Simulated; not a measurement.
Model: Si(111) 1x1 surface, 6 top atoms, 3 bilayers, bottom bilayer H-capped and fixed, every top atom capped by H; cell 11.5 x 6.6 Å; two neighbouring H replaced by OH; about 9 Å thick over its heavy atoms, 18 atoms held. Computed with PBE-D3(BJ) (plane waves to 420 eV, PAW). k mesh 1 x 2 x 1. The slab states were run without spin polarisation. No Hubbard U. Results hold for this slab, coverage and mesh. Electronic energies at 0 K: ends relaxed, saddle points by climbing-image NEB or a search from the band's top, no zero-point energy. A partial Hessian shows a single imaginary mode at the top, within the atoms moved. The relaxed ends are local minima reached from one prepared geometry each.

Consider this step: the surface fragment of TiCl4 exchanges a second ligand with a neighbouring O-H group. It starts from the surface left by an earlier step (TiCl4 exchanges a ligand with a surface O-H group and HCl forms), after HCl has left. Bonds to break: O(48)-H(49), Ti(a0)-Cl(a3). Bonds to form or keep: O(48)-Ti(a0), H(49)-Cl(a3).

Relaxed start, atoms near the reaction:

```
atom     x (Å)  y (Å)   z (Å)
------  ------  -----  ------
Si(0)    0.007  6.658   9.520
Si(1)    1.909  3.345   9.557
Si(2)    1.919  1.133   8.759
Si(3)    0.006  4.445   8.747
H(14)    0.000  6.656  11.021
Si(15)   3.836  6.670   9.520
Si(16)   5.761  3.340   9.427
Si(18)   3.817  4.454   8.753
H(29)    3.858  6.674  11.021
Si(31)  -1.908  3.341   9.520
H(45)   -1.928  3.361  11.020
O(46)    5.782  3.340  11.117
O(48)    1.769  3.346  11.216
H(49)    2.501  3.661  11.779
Ti(a0)   5.799  3.320  12.871
Cl(a2)   5.819  1.221  13.524
Cl(a3)   3.927  4.332  13.515
Cl(a4)   7.581  4.401  13.567
```

Q: Predict the barrier and the reaction energy of this step.

A: Barrier 0.76 eV forward and 0.39 eV back, reaction energy +0.37 eV.

Q: How long are the bonds that change, at the top of the path?

A: 
```json
[
 {"pair": "O(48)-H(49)", "start (Å)": "0.97", "top (Å)": "1.32", "end (Å)": "3.06"},
 {"pair": "O(48)-Ti(a0)", "start (Å)": "4.36", "top (Å)": "1.98", "end (Å)": "1.80"},
 {"pair": "H(49)-Cl(a3)", "start (Å)": "2.35", "top (Å)": "1.46", "end (Å)": "1.30"},
 {"pair": "Ti(a0)-Cl(a3)", "start (Å)": "2.22", "top (Å)": "2.75", "end (Å)": "4.29"}
]
```
